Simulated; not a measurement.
Base system: PbSe in the rock salt structure (space group Fm-3m, No. 225; a = 6.218 Å). Axes: x, y, z lie along the cube axes.

(Cell as relaxed with PBE.)

Levels (PAW, earlier PAW set): PBE (420 eV, no spin-orbit coupling); r2SCAN (500 eV, spin-orbit coupling left out).

Each level relaxes its own structure.

| base | PBE | r2SCAN |
|---|---|---|
| volume per atom | 30.05 Å³ | 29.47 Å³ |
| lattice parameter a | 6.218 Å | 6.178 Å |
| band gap | 0.44 eV | 0.67 eV |

One thing is altered: tensile biaxial strain of 3.29 % in the plane normal to [111], as in epitaxy on a mismatched substrate; the out-of-plane cell vector and the atoms relax.

| quantity | PBE | r2SCAN |
|---|---|---|
| pressure (mean of the normal stresses, compression positive) | -1.40 GPa | -1.50 GPa |
| shift of the gap caused by the change | -0.27 eV | -0.31 eV |
| band gap | 0.17 eV | 0.36 eV |
| out-of-plane strain | -3.36 % | -3.46 % |
| energy relative to the base (free energy F) | +13 meV/atom | +14 meV/atom |

PBE's pressure lies 0.10 GPa above r2SCAN's; PBE's shift of the gap caused by the change lies 0.046 eV above r2SCAN's; PBE's band gap lies 0.19 eV below r2SCAN's; PBE's out-of-plane strain lies 0.10 % above r2SCAN's; PBE's energy relative to the base lies 0.7 meV/atom below r2SCAN's. Neither level is exact; r2SCAN is the comparison here, not a measurement.

Spin-orbit coupling, missing from both levels, strongly narrows the gap of PbSe, so the gaps here are larger than the same functionals would give with it. Whether these cells are dynamically stable was not tested. With spin-orbit coupling the small gap of the strained cell could close or invert, so these runs don't settle whether it stays an ordinary semiconductor.
